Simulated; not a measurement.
Starting structure for Ti on the 1x1 (110) surface of 3C silicon carbide (cut with top plane C + Si), one in a 2x2 cell, started at the site 'top Si'.

Host crystal: 3C silicon carbide, with a band gap (PBE, scalar-relativistic without spin-orbit coupling).

```
CELL_PARAMETERS angstrom
      6.19426     0.00000     0.00000
      0.00000     8.76000     0.00000
      0.00000     0.00000    27.00000
ATOMIC_POSITIONS crystal
  C  0.00000 0.36841 0.35704
  C  0.00000 0.86841 0.35704
  C  0.50000 0.36841 0.35704
  C  0.50000 0.86841 0.35704
  Si 0.25000 0.27125 0.36602
  Si 0.25000 0.77125 0.36602
  Si 0.75000 0.27125 0.36602
  Si 0.75000 0.77125 0.36602
  C  0.25000 0.11854 0.41341
  C  0.25000 0.61854 0.41341
  C  0.75000 0.11854 0.41341
  C  0.75000 0.61854 0.41341
  Si 0.00000 0.99658 0.41191
  Si 0.00000 0.49658 0.41191
  Si 0.50000 0.99658 0.41191
  Si 0.50000 0.49658 0.41191
  C  0.00000 0.37268 0.47117
  C  0.00000 0.87268 0.47117
  C  0.50000 0.37268 0.47117
  C  0.50000 0.87268 0.47117
  Si 0.25000 0.24764 0.47189
  Si 0.25000 0.74764 0.47189
  Si 0.75000 0.24764 0.47189
  Si 0.75000 0.74764 0.47189
  C  0.25000 0.12267 0.52883
  C  0.25000 0.62267 0.52883
  C  0.75000 0.12267 0.52883
  C  0.75000 0.62267 0.52883
  Si 0.00000 0.99762 0.52811
  Si 0.00000 0.49762 0.52811
  Si 0.50000 0.99762 0.52811
  Si 0.50000 0.49762 0.52811
  C  0.00000 0.36850 0.58659
  C  0.00000 0.86850 0.58659
  C  0.50000 0.36850 0.58659
  C  0.50000 0.86850 0.58659
  Si 0.25000 0.24654 0.58809
  Si 0.25000 0.74654 0.58809
  Si 0.75000 0.24654 0.58809
  Si 0.75000 0.74654 0.58809
  C  0.25000 0.11836 0.64296
  C  0.25000 0.61836 0.64296
  C  0.75000 0.11836 0.64296
  C  0.75000 0.61836 0.64296
  Si 0.00000 0.02120 0.63398
  Si 0.00000 0.52120 0.63398
  Si 0.50000 0.02120 0.63398
  Si 0.50000 0.52120 0.63398
  Ti 0.50000 0.02121 0.73704
```

Computed with PBE (plane waves to 420 eV, PAW).

Set-up: 49 atoms, 7.7 Å thick at the start under the adsorbate (thin: gaps and levels are the slab's own); mesh 3x3x1; 0.01 eV smearing; dipole correction on; 24 atoms held, the rest relaxed; symmetry of the start imposed; spin-polarised, no spin-orbit, no U, no dispersion correction. Held atoms (counted from 1): 1, 2, 3, 4, 5, 6, 7, 8, 9, 10, 11, 12, 13, 14, 15, 16, 17, 18, 19, 20, 21, 22, 23, 24.

Problem. Which atoms move most when this structure relaxes, how far, and what energy is gained?

Solution. the energy falls by 3.59 eV. The run ends with a moment of 0.2 μB a cell. At the end it is bonded to 3 C + 4 Si. In PBE it is, or lies within 0.03 eV of, the lowest of the starts that converged. Moves over a fifth of the largest (Å, atoms counted from 1):

```tsv
atom	Δx	Δy	Δz
Ti49	0.00	2.02	-1.94
```

Path of the relaxation:

```json
[
 {"step": "1", "E − E_final (eV)": "3.592"},
 {"step": "4", "E − E_final (eV)": "2.656"},
 {"step": "7", "E − E_final (eV)": "1.757"},
 {"step": "10", "E − E_final (eV)": "1.137"},
 {"step": "12", "E − E_final (eV)": "0.693"},
 {"step": "15", "E − E_final (eV)": "0.114"},
 {"step": "19", "E − E_final (eV)": "0.004"},
 {"step": "22", "E − E_final (eV)": "0.000"}
]
```
